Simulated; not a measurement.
# CO on the 1x1 (0001) surface of corundum (cut with top plane Al), one in a 1x1 cell, started at the site 'hollow Al-O-O-O over O at depth 2.3 Å'

Host crystal: corundum, with a band gap (PBE, scalar-relativistic without spin-orbit coupling).

Calculation: HSE06, at the PBE geometry (plane waves to 420 eV, PAW).

Model: 22-atom slab, 6.7 Å thick at the start under the adsorbate (thin: gaps and levels are the slab's own), 4x4x1 mesh, Fermi-Dirac 0.01 eV, dipole correction, single point; no symmetry held, on the structure that PBE left; no spin, no spin-orbit, no U, no dispersion correction. At the end it is bonded to Al. In PBE it is, or lies within 0.03 eV of, the lowest of the starts that converged; the order may differ at this level.

```yaml
adsorption energy against CO(g) at the same level: -0.39 eV
gap_of_the_slab_on_its_k_mesh: 3.93 eV
highest_filled_level_below_the_top_vacuum_level: 5.69 eV
change_of_the_step_from_the_bottom_to_the_top_vacuum_level_against_the_clean_slab: -2.00 eV
height of the binding atom over the mean of the host atoms within 0.3 Å of the top one: 2.299 Å
nearest_host_atoms_of_the_binding_atom: Al at 2.18 Å, O at 2.65 Å, O at 3.07 Å
caution: the clean host was not checked against rearrangement in a larger or rattled cell
note: in the relaxation the adsorbate left its starting site by 1.3 Å
cost: roughly 13 core-minutes
```

A negative adsorption energy means that the adsorbate is more stable on the surface than in its reference.
